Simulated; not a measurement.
Spacing of the highest filled and lowest empty level at the zone centre in eight small model glasses of hand-chosen composition and density, fast-quenched (anions pushed apart in CHGNet runs), each at its PBE geometry, by PBE and by HSE06 (plane waves, PAW). The cells are the first eight to finish that balance their formal charges (Si24O48C only if its carbon is counted as neutral, Hf17O36C with carbon as +4), show no moments and no lower geometry on charging where those were tested, and have a gap at both levels; defect levels can set the spacings, and exact exchange is cut at the cells' faces.

```tsv
cell	quench by	pressure (GPa)	levels at the gap	PBE (eV)	experiment, tabulated (eV)
Si24O48C	CHGNet	0.0	localised at the filled edge	3.31	-
Si24O49Li2	CHGNet	0.0	localised at the filled edge	3.49	-
Al28O44Hf	CHGNet	2.5	localised at the filled edge	3.24	-
In24O38Ti	CHGNet	0.1	localised at the filled edge	0.56	-
In24O39Ga2	CHGNet	1.4	localised at the filled edge	0.70	-
Si24O51In2	CHGNet	-0.1	localised at the filled edge	3.64	-
Si24O59P4Na2	CHGNet	0.0	localised at the filled edge	3.77	-
Hf17O36C	CHGNet	0.2	localised at the filled edge	4.02	-
```

**Question.** What does HSE06 give, and how does it move these values against PBE?

**Answer.** Si24O48C 4.54, Si24O49Li2 5.16, Al28O44Hf 4.93, In24O38Ti 1.96, In24O39Ga2 2.14, Si24O51In2 5.41, Si24O59P4Na2 5.52, Hf17O36C 5.63 eV. It raises them by +1.22 to +1.77 eV, +1.57 eV on average. A straight line through the eight gives HSE06 = 1.07 × PBE +1.35 eV, with a scatter of 0.15 eV.
